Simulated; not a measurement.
The parent structure is Li$_{2}$O$_{2}$ (space group P6_3/mmc, No. 194; a = 3.1609 Å, c = 7.6902 Å; with O–O pairs, as in a peroxide).

(Cell as relaxed with PBE.)

Levels (PAW): PBE (420 eV, no spin-orbit coupling); PBEsol (420 eV, no SOC).

Each level relaxes its own structure.

| base | PBE | PBEsol |
|---|---|---|
| volume per atom | 8.32 Å³ | 7.99 Å³ |
| lattice parameter a | 3.161 Å | 3.123 Å |

Perturbation: cell and atoms relaxed at a pressure of 7.5 GPa.

```
quantity                 PBE   PBEsol
-------------------  -------  -------
lattice parameter a  3.076 Å  3.043 Å
c/a ratio              2.421    2.411
```

PBE's lattice parameter a lies 0.033 Å above PBEsol's (1.1 %); PBE's c/a ratio lies 0.010 above PBEsol's. Neither level is exact; PBEsol is the comparison here, not a measurement.

Load acts through the strain it causes; cell and atoms are relaxed under it. Stability against distortions was not tested. Competing high-pressure phases were not computed.
